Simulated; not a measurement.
Input and output of a self-consistent single point for a (100) slab of Cu3N (cut from a parent of space group no. 221; 12 atoms in the cell) (unnamed code).

Method of the run: PBE, PAW files (plane waves; the unnamed code).

```yaml
crystal:
  lattice:
    - [3.83951, 0.00000, 0.00000]
    - [0.00000, 3.83951, 0.00000]
    - [0.00000, 0.00000, 25.53680]
  atoms:
    - { symbol: Cu, position: [0.00000, 0.50000, 0.38796] }
    - { symbol: Cu, position: [0.00000, 0.00000, 0.31327] }
    - { symbol: Cu, position: [0.50000, 0.00000, 0.38796] }
    - { symbol: Cu, position: [0.00000, 0.50000, 0.53735] }
    - { symbol: Cu, position: [0.00000, 0.00000, 0.46265] }
    - { symbol: Cu, position: [0.50000, 0.00000, 0.53735] }
    - { symbol: Cu, position: [0.00000, 0.50000, 0.68673] }
    - { symbol: Cu, position: [0.00000, 0.00000, 0.61203] }
    - { symbol: Cu, position: [0.50000, 0.00000, 0.68673] }
    - { symbol: N, position: [0.00000, 0.00000, 0.38796] }
    - { symbol: N, position: [0.00000, 0.00000, 0.53735] }
    - { symbol: N, position: [0.00000, 0.00000, 0.68673] }
```

Reference input (self-consistent single point, DFT, LDA (PW92), plane waves, PAW files made with PBE): kpoints.mp_grid.grid = 7 7 1; hamiltonian.xc = lda; hamiltonian.pseudopotentials = {kind: paw} (the program's default PAW files); scf.occupations.method = methfessel_paxton; scf.occupations.width = 0.136 eV. This run's input differs from it in these lines:

Unnamed-code input:
```diff
@@ -23,3 +23,3 @@
 hamiltonian:
-  xc: lda
+  xc: pbe
   pseudopotentials:
```

Log, with long lists cut:

```
SCF iter   1: F=—  HF=-60787.236589 eV  |F-HF|=—  |Δ(HF+E_count)|=         —  Δρ=1.59e-1  dr2=7.91e1  ethr=3.10e-3  ⟨swp⟩=6.4  Hψ=4349  notcnv=0  defer=16
all-band conjugate gradients solve this SCF's bands
preconditioner: auto → LDOS
SCF iter   2: F=—  HF=-60868.214427 eV  |F-HF|=—  |Δ(HF+E_count)|=    8.10e1  S|Δr|=    0.00e0  Δρ=3.36e-1  dr2=7.38e2  ethr=3.10e-3  ⟨swp⟩=4.9  Hψ=3573  notcnv=0  defer=118  recentre
   [... lines left out ...]
SCF iter  16: F=—  HF=-60772.951538 eV  |F-HF|=—  |Δ(HF+E_count)|=   7.79e-7  S|Δr|=    0.00e0  Δρ=9.49e-6  dr2=3.83e-7  ethr=4.70e-10  ⟨swp⟩=2.2  Hψ=1885  notcnv=0  defer=128
SCF iter  17: F=—  HF=-60772.951539 eV  |F-HF|=—  |Δ(HF+E_count)|=   2.84e-7  S|Δr|=    0.00e0  Δρ=6.54e-6  dr2=1.88e-7  ethr=2.06e-10  ⟨swp⟩=2.0  Hψ=1402  notcnv=0  defer=128
SCF iter  18: F=-60772.951539 eV  HF=-60772.951539 eV  |F-HF|=1.22e-8  |Δ(HF+E_count)|=   1.30e-7  S|Δr|=    0.00e0  Δρ=4.43e-6  dr2=6.80e-8  ethr=5.38e-11  ⟨swp⟩=14.6  Hψ=5555  notcnv=0
SCF 1 converged in 18 iterations: F = -60772.951539 eV  dr2 = 6.80e-8
Stability not checked (fill_not_monotonic)
Free energy (F): -60772.951539 eV
Internal energy: -60772.944383 eV  (E = F + TS)
E sigma→0 (E₀):  -60772.949750 eV
Entropy (-TS):   -0.007156 eV (-0.596 meV/atom)
Fermi energy:    2.346522 eV
--- Forces (eV/Å), atoms counted from 1 ---
  atom   1  Cu    -0.00000000     0.00000000    -0.09851743
  atom   2  Cu     0.00000000     0.00000000     0.03418102
  atom   3  Cu     0.00000000     0.00000000    -0.09851743
  atom   4  Cu     0.00000000     0.00000000    -0.01398562
   [... lines left out ...]
  atom  12  N     -0.00000000     0.00000000    -0.18346461
--- Stress (GPa, compression-positive) ---
       -1.677393       0.000000      -0.000000
        0.000000      -1.677393       0.000000
       -0.000000       0.000000       0.155940
  P = ⅓ Tr σ = -1.0663 GPa (-10.663 kbar)
  The stress holds the Pulay correction. Without it, at fixed plane waves, as pw.x and ABINIT print it: P = -1.1606 GPa
```

The run converged in 18 iterations. Against the reference run the largest force goes from 0.973 to 0.375 eV/Å.

The starting cell comes from a database of computed structures (which also holds hypothetical and non-ambient phases and stackings), without a prior relaxation at this level. The slab is cut from that crystal, and its faces are unrelaxed. Its lattice was rescaled in the plane by a random factor within 2.5 % of one. Spin polarisation is off. The two faces of this cut differ, and no dipole correction was used.

Cost on one core of a shared machine: roughly 30 s.
